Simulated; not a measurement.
Start of a relaxation of Be(S,Se) alloy cell Be2SSe (zinc blende start), prepared with a machine-learned potential:

```yaml
crystal:
  lattice:
    - [-0.00108, 5.03028, 5.03028]
    - [5.03028, -0.00108, 5.03028]
    - [5.03028, 5.03028, -0.00108]
  atoms:
    - { symbol: Be, position: [0.00331, 0.00331, 0.00331] }
    - { symbol: Be, position: [0.99719, 0.99719, 0.49719] }
    - { symbol: Be, position: [0.99719, 0.49719, 0.99719] }
    - { symbol: Be, position: [0.00331, 0.50331, 0.50331] }
    - { symbol: Be, position: [0.49719, 0.99719, 0.99719] }
    - { symbol: Be, position: [0.50331, 0.00331, 0.50331] }
    - { symbol: Be, position: [0.50331, 0.50331, 0.00331] }
    - { symbol: Be, position: [0.49719, 0.49719, 0.49719] }
    - { symbol: S, position: [0.12632, 0.12632, 0.12632] }
    - { symbol: Se, position: [0.12318, 0.12318, 0.62318] }
    - { symbol: Se, position: [0.12318, 0.62318, 0.12318] }
    - { symbol: S, position: [0.12632, 0.62632, 0.62632] }
    - { symbol: Se, position: [0.62318, 0.12318, 0.12318] }
    - { symbol: S, position: [0.62632, 0.12632, 0.62632] }
    - { symbol: S, position: [0.62632, 0.62632, 0.12632] }
    - { symbol: Se, position: [0.62318, 0.62318, 0.62318] }
```

Level of theory: PBE (plane waves to 420 eV, PAW). No spin–orbit coupling. Its k-point mesh 4×4×4, Fermi–Dirac width 0.01 eV.

Held fixed: nothing of the cell; free forces relaxed under 0.03 eV/Å.

**Question.** What does it relax into, and how much energy is released?

**Answer.** The energy falls by 0.060 eV, and the end has space group R3m, which the start had and the run cannot lower.

```yaml
crystal:
  lattice:
    - [-0.00009, 5.02881, 5.02881]
    - [5.02881, -0.00009, 5.02881]
    - [5.02881, 5.02881, -0.00009]
  atoms:
    - { symbol: Be, position: [0.00393, 0.00393, 0.00393] }
    - { symbol: Be, position: [0.99618, 0.99618, 0.49618] }
    - { symbol: Be, position: [0.99618, 0.49618, 0.99618] }
    - { symbol: Be, position: [0.00393, 0.50393, 0.50393] }
    - { symbol: Be, position: [0.49618, 0.99618, 0.99618] }
    - { symbol: Be, position: [0.50393, 0.00393, 0.50393] }
    - { symbol: Be, position: [0.50393, 0.50393, 0.00393] }
    - { symbol: Be, position: [0.49618, 0.49618, 0.49618] }
    - { symbol: S, position: [0.12493, 0.12493, 0.12493] }
    - { symbol: Se, position: [0.12496, 0.12496, 0.62496] }
    - { symbol: Se, position: [0.12496, 0.62496, 0.12496] }
    - { symbol: S, position: [0.12493, 0.62493, 0.62493] }
    - { symbol: Se, position: [0.62496, 0.12496, 0.12496] }
    - { symbol: S, position: [0.62493, 0.12493, 0.62493] }
    - { symbol: S, position: [0.62493, 0.62493, 0.12493] }
    - { symbol: Se, position: [0.62496, 0.62496, 0.62496] }
```
